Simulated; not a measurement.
Input:

```
CELL_PARAMETERS angstrom
      5.98794    -1.80550     0.00000
      5.98794     1.80550     0.00000
     -1.08931     0.00000     6.15919
ATOMIC_POSITIONS crystal
  Zr 0.87511 0.87511 0.62524
  Hf 0.37488 0.37488 0.12467
  Hf 0.62512 0.62512 0.87533
  Zr 0.12489 0.12489 0.37476
  O  0.31280 0.31280 0.43640
  O  0.81219 0.81219 0.93858
  O  0.06249 0.06249 0.68865
  O  0.56253 0.56253 0.18636
  O  0.18781 0.18781 0.06142
  O  0.68720 0.68720 0.56360
  O  0.93751 0.93751 0.31135
  O  0.43747 0.43747 0.81364
```

No spin polarisation.

The values are results of PBE (PAW, without spin-orbit coupling), not measurements. k-mesh 10×10×6 (Γ-centred); smearing 0.05 eV (Fermi–Dirac).

Question: Predict the gap character (in this cell's own zone, which can be folded).

Answer: Indirect, Y₂ → Γ.

Question: Predict the band gap.

Answer: 3.45 eV.

These are small ordered cells, not random alloys; other orderings at the same x differ. With Hf present, leaving out spin-orbit coupling can change the band edges. Whether these cells are dynamically stable was not tested. The cell was made from HfO2 by this change: x(Zr) = 0.5, 12 atoms, C2/m.
